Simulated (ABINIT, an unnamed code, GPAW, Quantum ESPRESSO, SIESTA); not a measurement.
## FeAs₂ (P1, 6 atoms in the cell) computed with different codes at matched settings

Self-consistent single point.

```xyz
6
Lattice="5.2461 0.0000 0.0000 0.0000 5.9602 0.0000 0.0000 0.0000 2.8739" Properties=species:S:1:pos:R:3 pbc="T T T"
Fe     0.0251    -0.0286     0.0082
Fe     2.5391     2.9786     1.4290
As     0.9771     2.1625    -0.0473
As     4.3377     3.8138     0.0118
As     3.5380     0.8720     1.4178
As     1.6981     5.1023     1.4913
```

Shared settings, as the unnamed code writes them: kpoints.mp_grid.grid = 2 2 3; scf.occupations.method = fermi_dirac; scf.occupations.width = 0.01 eV. Potentials and cutoffs stand in the table.

```tsv
code	model	pressure (GPa)	largest force (eV/Å)	gap on the mesh (eV)	cutoff
SIESTA	LDA PW92, numerical atomic orbitals DZP, PseudoDojo LDA standard norm-conserving potentials (rewritten from UPF to PSML)	-0.16	2.070	0.294	grid 350 Ry
unnamed code	LDA (PW92), default PAW files made with PBE	-5.96	1.815	0.362	420 eV
ABINIT	LDA (PW92), PAW (JTH v2.0 LDA PAW)	-6.31	1.813	0.356	30 Ha
GPAW	LDA (Perdew-Wang 92), GPAW PAW datasets LDA (gpaw-data 1.0.1)	-5.45	1.855	0.351	850 eV
Quantum ESPRESSO	LDA (PZ), PSlibrary ultrasoft (LDA) pseudopotentials	-4.87	1.902	0.392	55 Ry
```

Size of the force on each atom (eV/Å): Sizes of forces hide their directions.

```
code                Fe1    Fe2    As3    As4    As5    As6
----------------  -----  -----  -----  -----  -----  -----
SIESTA            1.002  2.070  1.484  0.961  1.004  0.572
unnamed           0.873  1.815  1.149  0.698  0.944  0.633
ABINIT            0.870  1.813  1.144  0.707  0.943  0.631
GPAW              0.890  1.855  1.205  0.689  0.933  0.617
Quantum ESPRESSO  0.915  1.902  1.238  0.707  0.957  0.637
```

Gaps are read on the mesh. Another mesh or the band path gives a smaller gap, so these values are not converged in the mesh.

The spread over the programs that give each value: pressure within 6.15 GPa; largest force within 0.257 eV/Å; gap on the mesh within 0.098 eV.

SIESTA uses small atom-centred bases, whose incompleteness enters pressures, forces and empty levels differently from a plane-wave cutoff. The unnamed code's pressure is given at a fixed set of plane waves, as the other plane-wave codes print theirs; with its correction for the finite basis it is -5.89 GPa. The same LDA comes in different parametrisations, which differ slightly. In the pressure, SIESTA (by 5.55) lies more than 1 GPa from the median of the plane-wave programs. In the force vectors, SIESTA (by 0.383) lies more than 0.08 eV/Å from the median of the plane-wave programs.

On the base mesh (3 3 5) the same programs gave: the unnamed code pressure -6.08 GPa, gap on the mesh 0.351 eV; Quantum ESPRESSO pressure -4.95 GPa, gap on the mesh 0.375 eV; ABINIT pressure -6.43 GPa, gap on the mesh 0.347 eV; GPAW pressure -5.55 GPa, gap on the mesh 0.337 eV; SIESTA pressure -0.15 GPa, gap on the mesh 0.274 eV.

The starting cell comes from a database of computed structures (which also holds hypothetical and non-ambient phases and stackings), without a prior relaxation at this level. Its atoms were displaced at random from the sites of space group no. 58.

Left out of this page: CP2K (on another mesh).

Keys are those of the unnamed code.
